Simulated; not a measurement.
Subject: the energy of the reaction as written. Reaction: 42 C (graphite) → cell A. The sign is products less reactants.

Cell A: a slab of composition C42, 42 atoms, hexagonal cell of 6.51 Å (36.7 Å²), symmetry P-6, 6.9 Å thick under 16 Å of vacuum, in-plane vectors held at the given values, so it may be strained; planes from bottom to top: C14 × 3; a model cell of three graphene layers, the middle one twisted against the outer two; spin state with PBE: run without spin, k-point mesh 4×4×1.
```
C
1.0
    6.50855     0.00000     0.00000
   -3.25427     5.63657     0.00000
    0.00000     0.00000    22.70000
C
42
Direct
  0.00000   0.00000   0.34713
  0.23809   0.04763   0.34718
  0.14283   0.42858   0.34725
  0.38095   0.47620   0.34725
  0.28575   0.85717   0.34725
  0.52380   0.90475   0.34725
  0.42857   0.28572   0.34723
  0.66667   0.33333   0.34728
  0.57142   0.71425   0.34725
  0.80954   0.76191   0.34718
  0.71428   0.14286   0.34723
  0.95237   0.19046   0.34718
  0.85714   0.57143   0.34723
  0.09525   0.61905   0.34725
  0.14285   0.71429   0.50000
  0.33333   0.66667   0.50000
  0.00000   0.00000   0.50000
  0.19045   0.95235   0.50000
  0.28571   0.42856   0.50000
  0.47621   0.38095   0.50000
  0.57144   0.85715   0.50000
  0.76190   0.80955   0.50000
  0.42858   0.14280   0.50000
  0.61905   0.09526   0.50000
  0.71422   0.57142   0.50000
  0.90474   0.52379   0.50000
  0.85720   0.28578   0.50000
  0.04765   0.23810   0.50000
  0.00000   0.00000   0.65287
  0.23809   0.04763   0.65282
  0.14283   0.42858   0.65275
  0.38095   0.47620   0.65275
  0.28575   0.85717   0.65275
  0.52380   0.90475   0.65275
  0.42857   0.28572   0.65277
  0.66667   0.33333   0.65272
  0.57142   0.71425   0.65275
  0.80954   0.76191   0.65282
  0.71428   0.14286   0.65277
  0.95237   0.19046   0.65282
  0.85714   0.57143   0.65277
  0.09525   0.61905   0.65275
```

Reference: C (graphite, P6₃/mmc), 4 atoms in the cell, k-point mesh 18×18×6 on the run's own vectors. Conventional cell: a = 2.4650 Å, b = 2.4650 Å, c = 6.7419 Å, α = 90.00°, β = 90.00°, γ = 120.00°.

Plane-wave PAW calculations with the program, its default PAW set, cutoff 420 eV, 500 eV for r2SCAN. The structures are at rest with PBE+D3(BJ), within the held lattices; other levels are single points on them. HSE06 runs on coarser k-point meshes, mended by the PBE difference between the two meshes. Some cells are metallic or hold partly filled levels, where a hybrid on a coarse mesh is less sure. Neutral cells; Fermi-Dirac smearing of at most 0.05 eV in the solids, energies taken to zero width. The lattices are those relaxed with PBE+D3(BJ) or held as stated, so at other levels the solids can be strained, which adds to the spread. Larger cells are relaxed from a start prepared with the learned potential CHGNet, on a coarser mesh till forces fall under 0.03 eV/Å, which some starts already meet. A dispersion term (D3(BJ), or D4 for r2SCAN) was computed beside these levels and is taken off wherever the name lacks it. Static lattices, no vibrational contributions. No structure search was made; lower ones may exist. Values are for these cell sizes. A shows partly filled levels with HSE06 but not with PBE, which the meshes explain: graphene's bands meet at K, which the 3×3×1 mesh of HSE06 samples and the 4×4×1 mesh of PBE misses. The small difference between HSE06 and PBE is therefore unsure. Cell A has symmetry P-6 and got no random move, so less symmetric positions, which may lie lower, weren't tried.

What is the computed value (PBE)?

-0.33 eV, for 42 C (graphite) → cell A.

What do the other levels give, and how wide is the spread?


```tsv
Functional	value (eV)	less PBE
PBE+D3(BJ)	0.83	1.16
r2SCAN	0.12	0.45
r2SCAN+D4	0.74	1.07
HSE06	-0.25	0.08
```

The levels span 1.16 eV, from PBE (-0.33) to PBE+D3(BJ) (0.83). They disagree on the sign.
